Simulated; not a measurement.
## Several settings converged on the (111) slab of SiO2 (cut from a parent of space group no. 227; 12 atoms in the cell)

```yaml
crystal:
  lattice:
    - [5.20553, 0.00000, 0.00000]
    - [2.60277, 4.50812, 0.00000]
    - [0.00000, 0.00000, 20.90680]
  atoms:
    - { symbol: O, position: [0.12771, 0.62771, 0.36023] }
    - { symbol: O, position: [0.62771, 0.12771, 0.36023] }
    - { symbol: O, position: [0.29438, 0.29438, 0.46188] }
    - { symbol: O, position: [0.12771, 0.12771, 0.36023] }
    - { symbol: O, position: [0.46105, 0.96105, 0.56353] }
    - { symbol: O, position: [0.96105, 0.46105, 0.56353] }
    - { symbol: O, position: [0.62771, 0.62771, 0.66518] }
    - { symbol: O, position: [0.46105, 0.46105, 0.56353] }
    - { symbol: Si, position: [0.96105, 0.96105, 0.33482] }
    - { symbol: Si, position: [0.29438, 0.29438, 0.38565] }
    - { symbol: Si, position: [0.29438, 0.29438, 0.53812] }
    - { symbol: Si, position: [0.62771, 0.62771, 0.58894] }
```

Base method: PBEsol, default PAW files made with PBE (plane waves).

Base settings: basis.ecutwfc = 420 eV; kpoints.mp_grid.grid = 5 5 1; hamiltonian.xc = pbesol; hamiltonian.pseudopotentials = {kind: paw} (the program's default PAW files); scf.occupations.method = fermi_dirac; scf.occupations.width = 0.05 eV.

The count of work is k-points × plane waves × bands × iterations; it is no time. Core times come from one kind of shared machine, to one figure; runs under 30 s give none.

**The vacuum**

The mesh stays at the base's, so the ladder's end is converged at best in this setting alone.

Only quantities that move along the ladder and can be compared are tabulated.

```csv
vacuum between outermost atoms (Å),free energy less the last step's (meV/atom),largest difference of a force vector from the last step's (eV/Å),count of work / last
3.0,-70.76,0.736,0.17
4.0,-41.38,0.550,0.21
5.0,-28.55,0.408,0.31
6.0,-21.60,0.315,0.28
7.0,-17.09,0.251,0.34
8.0,-13.84,0.206,0.31
10.0,-9.69,0.145,0.44
12.0,-7.09,0.107,0.44
14.0,-5.32,0.080,0.54
17.0,-3.45,0.053,0.55
20.0,-2.28,0.034,0.70
25.0,-0.83,0.013,0.70
30.0,0.00,0.000,1.0
```

State of the free energy at the end of the ladder: still drifting one way, by 2.3 meV/atom over the last two steps, so the last step is no safe reference.

Smallest vacuum between outermost atoms (Å) that holds the forces within 0.02 eV/Å: not settled: the last two steps still differ by 0.013 eV/Å, over half the tolerance, so the ladder does not show it.

**The k-point mesh**

Only quantities that move along the ladder and can be compared are tabulated.

| kpoints.mp_grid.grid | free energy less the last step's (meV/atom) | largest difference of a force vector from the last step's (eV/Å) | count of work / last | core time / last (rough) |
|---|---|---|---|---|
| 2 2 1 | 3.54 | 0.062 | 0.048 | – |
| 3 3 1 | 0.63 | 0.013 | 0.079 | – |
| 4 4 1 | -0.04 | 0.005 | 0.10 | – |
| 5 5 1 | -0.05 | 0.001 | 0.12 | – |
| 6 6 1 | 0.03 | 0.000 | 0.16 | – |
| 7 7 1 | -0.01 | 0.001 | 0.19 | – |
| 9 9 1 | 0.00 | 0.000 | 0.32 | 0.3 |
| 10 10 1 | 0.00 | 0.000 | 0.37 | 0.4 |
| 12 12 1 | 0.00 | 0.000 | 0.50 | 0.5 |
| 14 14 1 | 0.00 | 0.000 | 0.60 | 0.6 |
| 16 16 1 | 0.00 | 0.000 | 0.79 | 0.8 |
| 19 19 1 | 0.00 | 0.000 | 1.0 | 1 |

Coarsest kpoints.mp_grid.grid that holds the forces within 0.02 eV/Å of the last step, with all finer ones: 3 3 1, at 0.079 of the last step's count of work; the step before is off by 0.062 eV/Å.

Coarsest kpoints.mp_grid.grid that holds the free energy within 2 meV/atom of the last step, with all finer ones: 3 3 1, at 0.079 of the last step's count of work; the step before is off by 3.5 meV/atom.

**The depth of the slab**

On a (111) slab of SiO2 (cut from a parent of space group no. 227; 6 atoms in the cell), and deeper slabs.

Surface energy = (E_slab − N e_bulk)/2A, with e_bulk from the bulk crystal on its finest mesh (120 k-points); errors per atom of slab and bulk, whose meshes differ, grow with N. The bulk cell stands at 4.4 GPa at this level, so the slab is strained in the plane.

The mesh stays at the base's, so the ladder's end is converged at best in this setting alone.

Only quantities that move along the ladder and can be compared are tabulated.

```csv
atoms,unrelaxed surface energy (J/m²),count of work / last,core time / last (rough)
6,1.952,0.018,–
12,2.309,0.092,–
18,2.344,0.20,0.2
24,2.355,0.36,0.3
30,2.361,0.54,0.5
36,2.365,1.0,1
```

Smallest size that holds the unrelaxed surface energy within 0.05 J/m² of the last step, with all finer ones: 18, at 0.20 of the last step's count of work and about 0.2 of the last step's time; the step before is off by 0.056 J/m².

On the base run: the starting cell comes from a database of computed structures (which also holds hypothetical and non-ambient phases and stackings), without a prior relaxation at this level. The slab is cut from that crystal, and its faces are unrelaxed. Its lattice was rescaled by up to half a per cent. Spin polarisation is off, though cut faces can carry moments; the slab shows no gap. The two faces of this cut differ, and no dipole correction was used. In the base run, forces exceed 1 eV/Å.

Keys are those of the program.
